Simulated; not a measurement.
The parent structure is PbSe in the rock salt structure (space group Fm-3m, No. 225; a = 6.218 Å). Axes: x, y, z lie along the cube axes.

The values are results of PBE, no spin-orbit coupling, not measurements.

Strains are applied to the cell and any free atomic positions relax; under biaxial strain the out-of-plane vector relaxes too.

One change was made to it. Results:

```
quantity                          base    after
-----------------------------  -------  -------
band gap                       0.43 eV  0.25 eV
shortest interatomic distance  3.109 Å  3.096 Å
```

Q: What was done to the base?
A) biaxial strain −2.50 %, plane normal [111], relaxed out of plane
B) biaxial strain −0.42 %, plane normal [111], relaxed out of plane
C) biaxial strain −1.25 %, plane normal [111], relaxed out of plane
D) biaxial strain +1.67 %, plane normal [111], relaxed out of plane
E) biaxial strain +2.50 %, plane normal [111], relaxed out of plane

A: C, biaxial strain −1.25 %, plane normal [111], relaxed out of plane. For comparison, the shortest interatomic distance in the other runs: biaxial strain +1.67 %, plane normal [111], relaxed out of plane gives 3.126 Å; biaxial strain −2.50 %, plane normal [111], relaxed out of plane gives 3.084 Å; biaxial strain +2.50 %, plane normal [111], relaxed out of plane gives 3.135 Å; biaxial strain −0.42 %, plane normal [111], relaxed out of plane gives 3.104 Å.

With Pb present, leaving out spin-orbit coupling can change the band edges. Stability against distortions was not tested. The final runs are not spin-polarised. A zero or small gap of PbSe under biaxial strain −1.25 %, plane normal [111], relaxed out of plane, PbSe under biaxial strain +1.67 %, plane normal [111], relaxed out of plane, PbSe under biaxial strain −2.50 %, plane normal [111], relaxed out of plane and PbSe under biaxial strain +2.50 %, plane normal [111], relaxed out of plane can be the functional's error rather than a property of the material.
